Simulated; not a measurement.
Take CaTiO$_{3}$ in the cubic perovskite structure (space group Pm-3m, No. 221; a = 3.882 Å; a model cell) as the base. Axes: x, y, z lie along the cube axes.

Level of theory: PBE, PAW, cutoff 420 eV, without spin-orbit coupling, earlier PAW set.

Now apply this change: the cell is scaled by 1.0142 in all directions, atoms relaxed at fixed cell.

Problem. Predict the stress tensor and what it implies for the stiffness.

Solution. Stress of the strained cell less that of the base (GPa, compression positive):
```
  -6.81    0.00    0.00
   0.00   -6.81    0.00
   0.00    0.00   -6.81
```

Then B = −ΔP/(ΔV/V₀) with ΔV/V₀ = 0.0432 gives secant stiffness values (nonlinear terms included at this strain): B ≈ 158 GPa.

As a check, the harmonic strain energy −½ V₀ Δσ:ε is 11 meV/atom; the computed energy rise is 11 meV/atom.

Whether these cells are dynamically stable was not tested. All final runs are without spin polarisation. Many cubic perovskites are stable only at high temperature; tilts and polar distortions were not tested.
